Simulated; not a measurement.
# A computed series for WN: element substitutions

Start from WN (space group P-6m2, No. 187; a = 2.843 Å, c = 2.875 Å).

Each row replaces one element on all its sites; cell and atoms are relaxed.

Method: PBEsol, no spin-orbit coupling.

| variant | c/a ratio | lattice parameter a |
|---|---|---|
| base | 1.011 | 2.843 Å |
| W → Ru | ___ | ___ |
| N → B | ___ | ___ |
| N → Bi | 1.275 | 3.324 Å |

Q: What belongs in the blanks?

A: 
- W → Ru, c/a ratio: 1.100
- W → Ru, lattice parameter a: 2.718 Å
- N → B, c/a ratio: 1.018
- N → B, lattice parameter a: 2.946 Å

No phonon test of stability was made. As relaxed here, RuN, WB and BiW are hypothetical phases, not in the database extracts checked. All final runs are without spin polarisation. An odd electron count without spin: RuN, WN, WB and BiW. BiW changed shape or symmetry markedly on relaxing and may have left the parent's structure type. BiW has a high density of states at the Fermi level and may be magnetic at this level.
